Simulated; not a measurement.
# Ir: energy against volume

Ir (fcc, Fm-3m, 14.058 Å³/atom at rest, cube axes along x, y and z) under an equal strain ε along all three axes. PBEsol in a plane-wave DFT program (PAW, default set), 420 eV, 29×29×29 Γ-centred mesh, Fermi-Dirac smearing 0.10 eV; ions are relaxed within the symmetry of each cell.

Here V stands for volume and E for E less E0.

| volume (Å³/atom) | E less E0 (meV/atom) | pressure (GPa) |
|---|---|---|
| 13.231 | 64.52 | 27.20 |
| 13.434 | 35.24 | 19.59 |
| 13.640 | 15.06 | 12.54 |
| 13.848 | 3.48 | 6.02 |
| 14.058 | 0.00 | 0.00 |
| 14.269 | 4.14 | -5.55 |
| 14.483 | 15.45 | -10.67 |
| 14.700 | 33.50 | -15.37 |
| 14.918 | 57.89 | -19.69 |
| 15.361 | ? | ? |

Fit E of the 9 rows that show it with the third-order Birch-Murnaghan form, a cubic in V^(-2/3). With u = V^(-2/3) - 0.172, the rows have u = 0.006760, 0.004955, 0.003169, 0.001410, -0.000321, -0.002017, -0.003696, -0.005356, -0.006984. Least squares gives E = 0.062 + 578.44·u + 1296867·u² + 4117084·u³. Residuals (row less fit): 0.012, -0.030, 0.010, 0.013, -0.010, 0.002, 0.018, -0.034, 0.014; standard error 0.025 (degrees of freedom: 5). Its minimum lies at u = -0.000223, so V0 = (0.171777)^(-3/2) = 14.05. There d²E/du² = 2588000 and d³E/du³ = 2.470e7, so B0 = (4/9) × 14.05^(-7/3) × 2588000 × 0.160218 = 387 GPa (the last factor turns the table's units into GPa).

**Question.** Estimate the missing E (V = 15.361); what did the run itself give?

**Answer.** u = -0.010172, so E = 0.062 + 578.44 × (-0.010172) + 1296867 × (-0.010172)² + 4117084 × (-0.010172)³ = 124.031 meV/atom. The calculation gives 124.10 meV/atom, 0.069 meV/atom above the prediction (0.1 % of the range of E in the table). The row lies outside the fitted rows, so this is an extrapolation. From the scatter of the fitted rows alone, a prediction at this place has a standard error of 0.100 meV/atom, so the miss is 0.7 times that.

In a metal these values are sensitive to mesh and smearing; energies are taken to zero smearing, stresses follow the free energy. Other structures, which can take over under pressure, weren't tried. Rows are the converged runs of the series near zero and its far end; series whose fitted rows scatter by over a few per cent of the range, as at a crossing or softening among them, aren't shown in this form.
